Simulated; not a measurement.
A structure of zinc blende HgS, (110) cell, strained to Ge (HgS held in this type, which need not be the stable form; held in plane at the lattice of Ge) (the substrate's cell is 0.3 % off cubic on its mesh, so the two in-plane strains differ) off equilibrium:…

```
CELL_PARAMETERS angstrom
      4.07765     0.00000     0.00000
      0.00000     5.75065     0.00000
      0.00000     0.00000     4.37851
ATOMIC_POSITIONS crystal
  Hg 0.00000 0.00000 0.00000
  S  0.50000 0.25000 0.00000
  Hg 0.50000 0.50000 0.50000
  S  0.00000 0.75000 0.50000
```

Level of theory: PBE (plane waves to 420 eV, PAW). Scalar-relativistic, without spin–orbit coupling. Its k-point mesh 8×6×7, Fermi–Dirac width 0.01 eV.

Question: What forces act on the atoms (eV/Å, in the order given), and what is the pressure?

Answer: 
```json
[
 {"atom": "Hg1", "Fx": "0.000", "Fy": "-0.328", "Fz": "0.000"},
 {"atom": "S2", "Fx": "0.000", "Fy": "0.328", "Fz": "0.000"},
 {"atom": "Hg3", "Fx": "0.000", "Fy": "-0.328", "Fz": "0.000"},
 {"atom": "S4", "Fx": "0.000", "Fy": "0.328", "Fz": "0.000"}
]
```

Pressure: 2.99 GPa.
